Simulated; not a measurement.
What uniaxial strain ε_xx = −0.77 % does to SnS

Take SnS (space group Cmcm, No. 63; a = 4.055 Å, b = 11.347 Å, c = 4.060 Å; a molecular crystal) as the base. Axes: x, y, z lie along a, b, c of the conventional cell.

The change: the cell is compressed by 0.77 % along x with no lateral relaxation, atoms relaxed at fixed cell.

Method: PBE-D3(BJ), PAW, 420 eV (spin-orbit coupling left out), earlier PAW set. Γ-centred 9×9×8 mesh, Fermi–Dirac width 0.05 eV.

```csv
quantity,base,changed,shift
volume per atom,23.35 Å³,23.17 Å³,-0.18 Å³
space group,Cmcm (No. 63),Cmcm (No. 63),–
shortest interatomic distance,259.9 pm,260.0 pm,+0.19 pm
energy relative to the base (free energy F),0 meV/atom,+0.4 meV/atom,+0.4 meV/atom
"pressure (mean of the normal stresses, compression positive)",0.00 GPa,0.41 GPa,+0.41 GPa
band gap,0.18 eV,0.12 eV,-0.06 eV
gap character,"indirect, C₀ → Y","indirect, Σ₀ → Y",–
smallest direct gap,0.61 eV,0.61 eV,0.00 eV
width of the top valence band,2.90 eV,2.93 eV,+0.03 eV
electron mass,"1.3 mₑ along a, 0.074 mₑ along b, 0.70 mₑ along c (at Y)","1.2 mₑ along x, 0.073 mₑ along y, 0.69 mₑ along z (at Y)",–
"stress (xx, yy, zz, yz, xz, xy; compression positive)",–,"(0.75, 0.13, 0.36, 0.00, 0.00, 0.00) GPa",–
```

Cost of the whole job for the changed cell (relaxation, final SCF and bands): about 100 core-seconds (a rough figure).

Masses are band curvatures over ±0.01 Å⁻¹ around the edge. No phonon test of stability was made. The zero or small gap of SnS can change with the level of theory.
